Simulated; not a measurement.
Given:

```yaml
crystal:
  lattice:
    - [3.22375, 0.00000, 0.00000]
    - [-1.61187, 2.79185, 0.00000]
    - [0.00000, 0.00000, 10.15314]
  atoms:
    - { symbol: O, position: [0.33333, 0.66667, 0.40527] }
    - { symbol: Hf, position: [0.00000, 0.00000, 0.50000] }
    - { symbol: O, position: [0.66667, 0.33333, 0.59473] }
    - { symbol: O, position: [0.66667, 0.33333, 0.90527] }
    - { symbol: Hf, position: [0.00000, 0.00000, 0.00000] }
    - { symbol: O, position: [0.33333, 0.66667, 0.09473] }
```

This is a hypothetical layered stacking of HfO2, not one of its known bulk phases. No spin polarisation.

Level of theory: r2SCAN+rVV10, no SOC. Settings: 12×12×4 k-points, 0.05 eV Fermi–Dirac smearing.

Predict the gap character (in this cell's own zone, which can be folded).

Indirect, K–Γ (53 % along) → M.

Estimate the band gap.

5.03 eV.

Semilocal Kohn–Sham gaps tend to fall short of experiment. Each relaxation kept the symmetry of its starting cell; stability was not tested.
